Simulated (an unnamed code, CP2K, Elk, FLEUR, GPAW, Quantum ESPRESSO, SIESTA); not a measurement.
## the (001) slab of Bi (cut from a parent of space group no. 166; 6 atoms in the cell) computed with different codes at matched settings

Self-consistent single point, at a second geometry (lattice scaled in the plane by 0.98). First geometry:

```
Bi
1.0
    4.48175     0.00000     0.00000
   -2.24087     3.88131     0.00000
    0.00000     0.00000    25.50380
Bi
6
Direct
  0.66667   0.33333   0.31368
  0.00000   0.00000   0.37630
  0.33333   0.66667   0.46869
  0.66667   0.33333   0.53131
  0.00000   0.00000   0.62370
  0.33333   0.66667   0.68632
```

Shared settings, as the unnamed code writes them: kpoints.mp_grid.grid = 5 5 1; scf.occupations.method = fermi_dirac; scf.occupations.width = 0.1 eV. Potentials and cutoffs stand in the table.

```csv
code,model,ΔF from the first geometry (meV/atom),largest force (eV/Å),cutoff
Quantum ESPRESSO,"PBE, GBRV 1.5 ultrasoft (PBE) pseudopotentials",28.0,0.633,40 Ry
unnamed code,"PBE, PAW files",28.8,0.639,default
FLEUR,"PBE, all-electron FLAPW (FLEUR, film geometry), scalar-relativistic valence",29.8,0.662,Kmax 3.9 1/bohr
CP2K,"PBE, GPW, DZVP-MOLOPT-PBE-GTH basis, GTH-PBE potentials (POTENTIAL_UZH)",37.1,0.804,grid 400 Ry
GPAW,"PBE, GPAW PAW datasets PBE (gpaw-data 1.0.1)",28.0,0.630,600 eV
SIESTA,"GGA PBE, numerical atomic orbitals DZP, PseudoDojo PBE standard norm-conserving potentials (rewritten from UPF to PSML)",34.9,0.927,grid 350 Ry
Elk,"PBE, all-electron FP-LAPW, Elk's shipped species files, APW+lo basis with extra local orbitals",26.5,–,rgkmax 7.5
```

Size of the force on each atom (eV/Å): Sizes of forces hide their directions.

```
code                Bi1    Bi2    Bi3    Bi4    Bi5    Bi6
----------------  -----  -----  -----  -----  -----  -----
Quantum ESPRESSO  0.633  0.279  0.316  0.316  0.279  0.633
unnamed           0.639  0.274  0.316  0.316  0.274  0.639
FLEUR             0.662  0.293  0.334  0.334  0.293  0.662
CP2K              0.804  0.388  0.384  0.384  0.388  0.804
GPAW              0.630  0.274  0.311  0.311  0.274  0.630
SIESTA            0.927  0.604  0.526  0.526  0.604  0.927
```

A dash marks a value that a program does not give, or that is left out as unsure.

On the unnamed code's run: spin-orbit coupling is off.

The spread over the programs that give each value: ΔF from the first geometry within 10.6 meV/atom; largest force within 0.297 eV/Å.

CP2K and SIESTA use small atom-centred bases, whose incompleteness enters pressures, forces and empty levels differently from a plane-wave cutoff. FLEUR and Elk treat all electrons, but the usual bases taken here (sphere radii, linearisation, local orbitals, empty states) were not tested for convergence, so the values are no reference for the others. In the force vectors, CP2K (by 0.171) and SIESTA (by 0.330) lie more than 0.08 eV/Å from the median of the plane-wave programs.

The starting cell has typed, rounded lattice constants, without a prior relaxation at this level. The slab is cut from that crystal, and its faces are unrelaxed. Its lattice was rescaled in the plane by a random factor within 2.5 % of one. For this run, on top of that: lattice scaled in the plane by 0.98.

Keys are those of the unnamed code.
